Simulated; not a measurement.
Adsorption energy and surface dipole of H on the 1x1 (001) surface of TaAs (cut with top plane As), one in a 1x1 cell, started at the site 'top As', worked from the runs' numbers; total energies count from the potentials' own zero.

Host crystal: TaAs, a metal or without a clear band gap (PBE).

Method: PBE (plane waves to 420 eV, PAW).

Set-up: 8 atoms, 8.9 Å thick at the start under the adsorbate (thin: gaps and levels are the slab's own); mesh 8x8x1; 0.1 eV smearing; dipole correction on; 3 atoms held, the rest relaxed; symmetry of the start imposed; no spin, no spin-orbit, no U, no dispersion correction. At the end it is bonded to As. In PBE it is, or lies within 0.03 eV of, the lowest of the starts that converged.

```json
[
 {"quantity": "slab with the adsorbate", "value": "-49238.350 eV"},
 {"quantity": "clean slab, same cell and mesh", "value": "-49222.721 eV"},
 {"quantity": "reference, ½ H2(g)", "value": "-15.872 eV"},
 {"quantity": "area of the cell", "value": "11.99 Å²"},
 {"quantity": "change of the step from the bottom to the top vacuum level", "value": "-1.217 eV"}
]
```

Problem. What is the adsorption energy against this reference?

Solution. E(slab + adsorbate) − E(slab) − E(reference) = 0.24 eV, so in this state the adsorbate is less stable than in the reference, at a coverage of 8.34 a nm².

Problem. What dipole does adsorption add to the slab along the outward normal (Helmholtz relation, ε₀ = 0.005526 e/(V·Å))?

Solution. p = −ε₀·A·ΔV = 0.081 e·Å = 0.39 D; its positive end points to the vacuum, which lowers the vacuum level.
